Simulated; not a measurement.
Worked sum: formation energy of CaB2 (P6/mmm) from the elements

Subject: the formation energy of CaB2 (P6/mmm) from the elements. Reaction: 2 B (R-3m) + Ca (fcc) → CaB2 (P6/mmm). Negative: the products are lower in energy. The value is per atom of the solid.

CaB2 (P6/mmm), 3 atoms in the cell; this is a structure built by hand that this text hasn't matched to a measured one. Conventional cell: a = b = 3.2204 Å, c = 4.0680 Å, α = β = 90.00°, γ = 120.00°.

The program with PAW potentials; structures come from PBE relaxations, nuclei static, no net charge. The program runs with its PAW set soft_1. Other levels take these structures. The lattices are those relaxed with PBE, so at other levels the solids can be strained. A dispersion term (D3(BJ), or D4 for r2SCAN) was computed beside these levels and is taken off wherever the name lacks it. Space groups of crystals are read within 0.01 Å.

Total energies of the cells in eV, at zero smearing width. They compare only within one column; the weights balance every element.

```
cell           atoms  weight       r2SCAN
-------------  -----  ------  -----------
CaB2 (P6/mmm)      3      +6  -2135.39743
B (R-3m)          12      −1  -1878.64557
Ca (fcc)           1      −6  -1821.67252
```

r2SCAN: 6 × (-2135.39743) − (-1878.64557) − 6 × (-1821.67252) = -3.704 eV; dividing by 18 atoms gives -0.21 eV/atom.

What follows from the r2SCAN value: A formula unit of CaB2 has 3 atoms, so it forms with -0.2058 × 3 = -0.617 eV, or -59.5 kJ/mol at 96.485 kJ/mol per eV.
